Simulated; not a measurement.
rock salt CaO, (001) cell, strained to NaF (held in plane at the lattice of NaF): strain -2.71 and -2.71 % in plane, +1.65 % along the normal after relaxing.

```
CELL_PARAMETERS angstrom
      3.32374     0.00000     0.00000
      0.00000     3.32374     0.00000
      0.00000     0.00000     4.91072
ATOMIC_POSITIONS crystal
  Ca 0.00000 0.00000 0.00000
  O  0.50000 0.50000 0.00000
  Ca 0.50000 0.50000 0.50000
  O  0.00000 0.00000 0.50000
```

Values marked by level come from PBE (plane waves to 420 eV, PAW); r2SCAN (plane waves to 500 eV, PAW); HSE06 (plane waves to 420 eV, PAW). Geometries and values that name no level are of the first. Scalar-relativistic, without spin–orbit coupling; PBE gaps are too small against experiment. Its k-point mesh 9×9×6, Fermi–Dirac width 0.01 eV. HSE06 ran on meshes of its own (6×6×4); its edges and gaps are taken over the mesh and over extra points off it, mostly where PBE has its edges.

All levels ran on one geometry.

| level | mesh | gap (eV) | valence edge over the mean potential (eV) | conduction edge (eV) |
|---|---|---|---|---|
| PBE | 9×9×6 | 3.58 | 4.09 | 7.67 |
| r2SCAN | 9×9×6 | 4.12 | 3.74 | 7.86 |
| HSE06 | 6×6×4 | 5.25 | 3.00 | 8.25 |
